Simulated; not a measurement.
Amorphous Nb₄₀O₁₀₀, 140 atoms at 4.30 g/cm³, one PBE-relaxed geometry, zone centre. Methods: PBE, scalar-relativistic without spin-orbit coupling; r2SCAN, scalar-relativistic without spin-orbit coupling. Plane waves to 420 eV (r2SCAN 500 eV). At PBE the levels at the filled edge of the gap are localised (band-tail or defect states). All rungs ran without spin polarisation.

It comes from a melt-quench run on a machine-learned potential (CHGNet), relaxed afterwards by DFT. O atoms were pushed apart under 1.9 Å during the dynamics, to hinder bonds among them. The hot cell started wider than the set density and was brought back towards it in steps. It is the lowest in DFT energy of 4 quenches. It is a model cell: composition and starting density were chosen by hand, and all elements were melted together. No dispersion term was used. Its density started from a set value of 4.30 and ended at 4.30 g/cm³. The simulated quench (nominally 98 K/ps over its main leg) is rapid and tends to freeze in more defects than a deposited or slowly cooled glass has. One small periodic cell is one sample of the glass; other quenches scatter about these values. The volume was held where the preparation left it and the shape relaxed, at a PBE pressure of 0.7 GPa. Stress components on the final sampling reach 0.7 GPa.

The relaxation ran on the zone centre alone. At PBE the level gap is 2.62 eV on a 2×2×2 Γ-centred mesh, and the spacing at the zone centre alone 2.65 eV.

What zone-centre spacing does r2SCAN give, roughly?

3.02 eV (+0.36 eV against PBE).

The highest filled and the lowest empty state spread over these numbers of atoms (participation numbers): PBE: 16.8 and 24.5; r2SCAN: 16.2 and 22.5.
